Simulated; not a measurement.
Base system: WC (space group P-6m2, No. 187; relaxed with 0.1 eV smearing).

```xyz
2
Lattice="2.9225 0.0000 0.0000 -1.4612 2.5309 0.0000 0.0000 0.0000 2.8462" Properties=species:S:1:pos:R:3 pbc="T T T"
W      0.0000     0.0000     0.0000
C      0.0000     1.6873     1.4231
```

Cartesian axes are those of the cell as printed.

Computed with PBE, scalar-relativistic without spin-orbit coupling.

It is then changed as follows: the cell is compressed by 3.00 % along x with no lateral relaxation, atoms relaxed at fixed cell.

Task: Predict the stress tensor and what it implies for the stiffness.

Result: Stress of the strained cell less that of the base (GPa, compression positive):
```
   23.4     0.0     0.0
    0.0     7.2     0.0
    0.0     0.0     5.5
```

Then −Δσ_ii/ε with ε = -0.0300 gives secant stiffness values (nonlinear terms included at this strain): C11 ≈ 781 GPa, C12 ≈ 241 GPa and C13 ≈ 183 GPa.

As a check, the harmonic strain energy −½ V₀ Δσ:ε is 23 meV/atom; the computed energy rise is 22 meV/atom.

Whether these cells are dynamically stable was not tested. All final runs are without spin polarisation.
